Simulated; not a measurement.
## RbOH, pressure series

Take RbOH (space group P2_1/m, No. 11; a cell from a computed database, its experimental status unchecked) as the base.

```yaml
crystal:
  lattice:
    - [4.14705, 0.00000, 0.00000]
    - [0.00000, 4.11872, 0.00000]
    - [-1.48633, 0.00000, 5.77018]
  atoms:
    - { symbol: Rb, position: [0.17430, 0.25000, 0.28989] }
    - { symbol: Rb, position: [0.82570, 0.75000, 0.71011] }
    - { symbol: H, position: [0.47489, 0.25000, 0.92200] }
    - { symbol: H, position: [0.52511, 0.75000, 0.07800] }
    - { symbol: O, position: [0.32558, 0.25000, 0.76726] }
    - { symbol: O, position: [0.67442, 0.75000, 0.23274] }
```

Cell and atoms are relaxed at each pressure.

Levels (PAW): PBEsol (420 eV, spin-orbit coupling left out); HSE06 (420 eV, without spin-orbit coupling).

Band gaps by level, all at the geometries relaxed with PBEsol:

```
case                PBEsol    HSE06
-----------------  -------  -------
base               3.20 eV  4.98 eV
pressure 0.9 GPa   3.33 eV        …
pressure 2.1 GPa   3.46 eV  5.28 eV
pressure 4.5 GPa   3.69 eV        …
pressure 9 GPa     4.03 eV        …
pressure 15 GPa    4.38 eV  6.17 eV
pressure 22.5 GPa  4.13 eV        …
```

Some entries are withheld; estimate them.


- pressure 0.9 GPa, HSE06: 5.12 eV
- pressure 4.5 GPa, HSE06: 5.53 eV
- pressure 9 GPa, HSE06: 5.91 eV
- pressure 22.5 GPa, HSE06: 5.93 eV

Single points use the geometry relaxed with PBEsol. HSE06 gaps are upper bounds (no full band path). Load acts through the strain it causes; cell and atoms are relaxed under it. Whether these cells are dynamically stable was not tested. No other phases were tried under pressure.
